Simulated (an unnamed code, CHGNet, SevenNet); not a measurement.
## How the lattice parameter a of WO3 (P4/nmm, No. 129; high-temperature phase) moves with the method

No measured value is used here.

| level (code) | value (Å) |
|---|---|
| CHGNet 0.3.0 | 5.446 |
| SevenNet-l3i5 | 5.446 |
| LDA (unnamed code) | 5.286 |
| PBE (unnamed code) | 5.343 |
| PBE-D3(BJ) (unnamed code) | 5.326 |

Density-functional levels without +SOC have no spin–orbit coupling. PBE-D3(BJ): a distance lies near a switch of the dispersion term, which can move the cell. The unnamed code's density-functional and Hartree–Fock values are scalar-relativistic unless marked +SOC, with PAW data made under PBE.

Machine-learned potentials (CHGNet 0.3.0, SevenNet-l3i5) are trained on DFT data: a solid inside that data is no test of them.

The unnamed code is an electronic-structure program.
